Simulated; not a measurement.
hexagonal La2O3 (0 0 1) on germanium (1 1 1) (film strained to the substrate, faces as cut)

A periodic stack without vacuum, hexagonal La2O3 (0 0 1) on germanium (1 1 1) (film strained to the substrate, faces as cut): substrate slab Ge8, film La4O4, surface cells [[1, -1], [0, 1]] and [[0, -1], [1, 1]], film strained by +3.4 and +3.4 %, faces Ge/Ge and La/La as cut (like faces can put a slab off its formula).

The start was prepared with a machine-learned potential, and the result is one local minimum, with the in-plane cell held and forces under 0.04 eV/Å; the film can end far from its bulk form.

Computed with PBE (plane waves to 420 eV, PAW). No spin–orbit coupling; the runs are not spin-polarised; PBE gaps are too small against experiment. Its k-point mesh 7×7×1, Fermi–Dirac width 0.05 eV.

interface area: 14.4 Å²
period: 24.51 Å
gaps between the outermost planes at the two interfaces: 2.03 and 1.92 Å
Ge–La contacts across the interfaces within 1.22 times the sum of covalent radii: 8, mean 3.18 Å

```
CELL_PARAMETERS angstrom
      4.06994     0.00368     0.17083
     -2.03446     3.52475    -0.22058
      2.25832    -0.70644    24.67081
ATOMIC_POSITIONS crystal
  Ge 0.68331 0.59878 0.05625
  Ge 0.17952 0.13821 0.12381
  Ge 0.48765 0.84451 0.16663
  Ge 0.46219 0.90294 0.27096
  Ge 0.77498 0.58636 0.30587
  Ge 0.70746 0.64197 0.40757
  Ge 0.00520 0.33880 0.46191
  Ge 0.30733 0.02890 0.51393
  La 0.18952 0.12204 0.71541
  La 0.92836 0.40132 0.59683
  O  0.56093 0.75377 0.64388
  La 0.35355 0.92205 0.97806
  La 0.78453 0.51362 0.83992
  O  0.42394 0.86879 0.88759
  O  0.13611 0.16514 0.80809
  O  0.84535 0.46362 0.73352
```
